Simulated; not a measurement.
Step 1 of the relaxation of Sc on the Ru site in hcp Ru, charge 0: positions (Å) and forces (eV/Å). These are PBE, PAW (plane waves to 420 eV) values and carry that method's errors. 4×4×4 shifted k-points, no spin polarisation. The relaxation began from host sites. No random moves were made, so the site's symmetry is held.

```
48
Lattice="8.1642 0.0000 0.0000 0.0000 9.4272 0.0000 0.0000 0.0000 8.5861" Properties=species:S:1:pos:R:3:forces:R:3 pbc="T T T"
Sc     0.0000     1.5707     1.0733    0.0000   -0.0402    0.0000
Ru     0.0000     3.1429     3.2198    0.0000    0.3064    0.7607
Ru     1.3607     0.7861     3.2198    0.2411   -0.1237    0.7734
Ru     1.3607     3.9275     1.0733    0.4845    0.5713    0.0000
Ru     0.0000     1.5707     5.3663    0.0000   -0.0096    0.0000
Ru     0.0000     3.1429     7.5128    0.0000    0.3064   -0.7607
Ru     1.3607     0.7861     7.5128    0.2411   -0.1237   -0.7734
Ru     1.3607     3.9275     5.3663    0.1421   -0.0571    0.0000
Ru     0.0000     6.2843     1.0733    0.0000    0.0276    0.0000
Ru     0.0000     7.8565     3.2198    0.0000    0.2022   -0.0204
Ru     1.3607     5.4997     3.2198    0.0225    0.0275    0.0304
Ru     1.3607     8.6411     1.0733    0.2119   -0.7540    0.0000
Ru     0.0000     6.2843     5.3663    0.0000   -0.0023    0.0000
Ru     0.0000     7.8565     7.5128    0.0000    0.2022    0.0204
Ru     1.3607     5.4997     7.5128    0.0225    0.0275   -0.0304
Ru     1.3607     8.6411     5.3663   -0.0741   -0.0767    0.0000
Ru     2.7214     1.5707     1.0733    0.8779    0.0948    0.0000
Ru     2.7214     3.1429     3.2198   -0.1507   -0.0515   -0.0103
Ru     4.0821     0.7861     3.2198    0.0000   -0.0683   -0.0005
Ru     4.0821     3.9275     1.0733    0.0000    0.0952    0.0000
Ru     2.7214     1.5707     5.3663    0.0146    0.1198    0.0000
Ru     2.7214     3.1429     7.5128   -0.1507   -0.0515    0.0103
Ru     4.0821     0.7861     7.5128    0.0000   -0.0683    0.0005
Ru     4.0821     3.9275     5.3663    0.0000    0.0014    0.0000
Ru     2.7214     6.2843     1.0733   -0.1902    0.0223    0.0000
Ru     2.7214     7.8565     3.2198    0.0413   -0.0331    0.0248
Ru     4.0821     5.4997     3.2198    0.0000   -0.0069    0.0504
Ru     4.0821     8.6411     1.0733    0.0000   -0.0751    0.0000
Ru     2.7214     6.2843     5.3663    0.0317   -0.0036    0.0000
Ru     2.7214     7.8565     7.5128    0.0413   -0.0331   -0.0248
Ru     4.0821     5.4997     7.5128    0.0000   -0.0069   -0.0504
Ru     4.0821     8.6411     5.3663    0.0000    0.0259    0.0000
Ru     5.4428     1.5707     1.0733   -0.8779    0.0948    0.0000
Ru     5.4428     3.1429     3.2198    0.1507   -0.0515   -0.0103
Ru     6.8035     0.7861     3.2198   -0.2411   -0.1237    0.7734
Ru     6.8035     3.9275     1.0733   -0.4845    0.5713    0.0000
Ru     5.4428     1.5707     5.3663   -0.0146    0.1198    0.0000
Ru     5.4428     3.1429     7.5128    0.1507   -0.0515    0.0103
Ru     6.8035     0.7861     7.5128   -0.2411   -0.1237   -0.7734
Ru     6.8035     3.9275     5.3663   -0.1421   -0.0571    0.0000
Ru     5.4428     6.2843     1.0733    0.1902    0.0223    0.0000
Ru     5.4428     7.8565     3.2198   -0.0413   -0.0331    0.0248
Ru     6.8035     5.4997     3.2198   -0.0225    0.0275    0.0304
Ru     6.8035     8.6411     1.0733   -0.2119   -0.7540    0.0000
Ru     5.4428     6.2843     5.3663   -0.0317   -0.0036    0.0000
Ru     5.4428     7.8565     7.5128   -0.0413   -0.0331   -0.0248
Ru     6.8035     5.4997     7.5128   -0.0225    0.0275   -0.0304
Ru     6.8035     8.6411     5.3663    0.0741   -0.0767    0.0000
```

The cell's energy here lies 0.26 eV above the relaxed end, reached after 4 steps.
